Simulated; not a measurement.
Start from ZnCu in the CsCl type structure (space group Pm-3m, No. 221; a = 2.964 Å; relaxed with 0.1 eV smearing). Axes: x, y, z lie along the cube axes.

The values are results of PBE, PAW, 420 eV (spin-orbit coupling left out), not measurements.

Strains are applied to the cell and any free atomic positions relax; under biaxial strain the out-of-plane vector relaxes too.

One change was made to it. Results:

| quantity | base | after |
|---|---|---|
| volume per atom | 13.02 Å³ | 12.94 Å³ |
| energy relative to the base (free energy F) | 0 meV/atom | +0.4 meV/atom |

Which change produced these results?
A) biaxial strain +2.08 %, plane normal [111], relaxed out of plane
B) biaxial strain −1.25 %, plane normal [111], relaxed out of plane
C) biaxial strain −0.42 %, plane normal [111], relaxed out of plane
D) biaxial strain −2.08 %, plane normal [111], relaxed out of plane
E) biaxial strain +0.83 %, plane normal [111], relaxed out of plane

C, biaxial strain −0.42 %, plane normal [111], relaxed out of plane. For comparison, the volume per atom in the other runs: biaxial strain −2.08 %, plane normal [111], relaxed out of plane gives 12.64 Å³; biaxial strain +2.08 %, plane normal [111], relaxed out of plane gives 13.45 Å³; biaxial strain −1.25 %, plane normal [111], relaxed out of plane gives 12.78 Å³; biaxial strain +0.83 %, plane normal [111], relaxed out of plane gives 13.19 Å³.

Whether these cells are dynamically stable was not tested. The final runs are not spin-polarised.
